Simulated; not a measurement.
Electronic density of states of amorphous silicon nitride (Si₄₅N₆₀), density 2.99 g/cm³, on a 2×2×2 Γ-centred mesh with a Gaussian width of 0.1 eV; energies count from the Fermi level, whose place inside the gap is arbitrary. Cell and mesh are small, so fine structure isn't converged. Level of theory: PBE, scalar-relativistic without spin-orbit coupling (plane waves to 420 eV, PAW). Sampling: a 2×2×2 Γ-centred mesh; Fermi-Dirac width 0.02 eV; no spin polarisation. At PBE the levels at the filled edge of the gap are localised (band-tail or defect states).

It comes from a melt-quench run on a machine-learned potential (CHGNet), relaxed afterwards by DFT. N atoms were pushed apart under 1.9 Å during the dynamics, to hinder bonds among them. The hot cell started wider than the set density and was brought back towards it in steps. It is the lowest in DFT energy of 2 quenches. It is a model cell: composition and starting density were chosen by hand, and all elements were melted together. No dispersion term was used. Its density started from a set value of 2.99 and ended at 2.99 g/cm³. Cooling (nominally 300 K/ps over its main leg) ran many orders faster than in experiment, which tends to leave more defects and strain. One small periodic cell is one sample of the glass; other quenches scatter about these values. The volume was held where the preparation left it and the shape relaxed, at a PBE pressure of 2.1 GPa. Stress components on the final sampling reach 2.1 GPa.

```
E - EF (eV)  states/(eV atom)
-----------  ----------------
-12.00                   0.00
-11.90                   0.00
-11.80                   0.00
-11.70                   0.00
-11.60                   0.00
-11.50                   0.00
-11.40                   0.05
-11.30                   0.09
-11.20                   0.05
-11.10                   0.05
-11.00                   0.11
-10.90                   0.15
-10.80                   0.16
-10.70                   0.22
-10.60                   0.25
-10.50                   0.23
-10.40                   0.20
-10.30                   0.19
-10.20                   0.23
-10.10                   0.27
-10.00                   0.29
-9.90                    0.29
-9.80                    0.25
-9.70                    0.24
-9.60                    0.22
-9.50                    0.23
-9.40                    0.27
-9.30                    0.27
-9.20                    0.25
-9.10                    0.23
-9.00                    0.23
-8.90                    0.25
-8.80                    0.26
-8.70                    0.25
-8.60                    0.23
-8.50                    0.24
-8.40                    0.27
-8.30                    0.29
-8.20                    0.29
-8.10                    0.29
-8.00                    0.29
-7.90                    0.30
-7.80                    0.34
-7.70                    0.35
-7.60                    0.37
-7.50                    0.38
-7.40                    0.36
-7.30                    0.34
-7.20                    0.37
-7.10                    0.40
-7.00                    0.39
-6.90                    0.39
-6.80                    0.38
-6.70                    0.42
-6.60                    0.42
-6.50                    0.41
-6.40                    0.40
-6.30                    0.43
-6.20                    0.44
-6.10                    0.45
-6.00                    0.48
-5.90                    0.48
-5.80                    0.48
-5.70                    0.51
-5.60                    0.50
-5.50                    0.48
-5.40                    0.47
-5.30                    0.45
-5.20                    0.44
-5.10                    0.46
-5.00                    0.46
-4.90                    0.44
-4.80                    0.42
-4.70                    0.44
-4.60                    0.43
-4.50                    0.40
-4.40                    0.39
-4.30                    0.38
-4.20                    0.37
-4.10                    0.38
-4.00                    0.39
-3.90                    0.38
-3.80                    0.38
-3.70                    0.40
-3.60                    0.42
-3.50                    0.42
-3.40                    0.44
-3.30                    0.49
-3.20                    0.50
-3.10                    0.46
-3.00                    0.47
-2.90                    0.45
-2.80                    0.40
-2.70                    0.41
-2.60                    0.42
-2.50                    0.40
-2.40                    0.42
-2.30                    0.45
-2.20                    0.43
-2.10                    0.44
-2.00                    0.46
-1.90                    0.37
-1.80                    0.25
-1.70                    0.23
-1.60                    0.23
-1.50                    0.16
-1.40                    0.08
-1.30                    0.01
-1.20                    0.00
-1.10                    0.00
-1.00                    0.00
-0.90                    0.00
-0.80                    0.00
-0.70                    0.00
-0.60                    0.00
-0.50                    0.00
-0.40                    0.00
-0.30                    0.00
-0.20                    0.00
-0.10                    0.00
0.00                     0.00
0.10                     0.00
0.20                     0.00
0.30                     0.00
0.40                     0.00
0.50                     0.00
0.60                     0.00
0.70                     0.00
0.80                     0.00
0.90                     0.00
1.00                     0.00
1.10                     0.00
1.20                     0.00
1.30                     0.01
1.40                     0.02
1.50                     0.05
1.60                     0.09
1.70                     0.07
1.80                     0.07
1.90                     0.09
2.00                     0.12
2.10                     0.11
2.20                     0.15
2.30                     0.21
2.40                     0.23
2.50                     0.20
2.60                     0.23
2.70                     0.23
2.80                     0.21
2.90                     0.22
3.00                     0.24
3.10                     0.28
3.20                     0.27
3.30                     0.27
3.40                     0.31
3.50                     0.32
3.60                     0.32
3.70                     0.33
3.80                     0.37
3.90                     0.38
4.00                     0.38
4.10                     0.37
```

The level gap on this mesh is 2.82 eV; the broadening fills part of it in the curve.
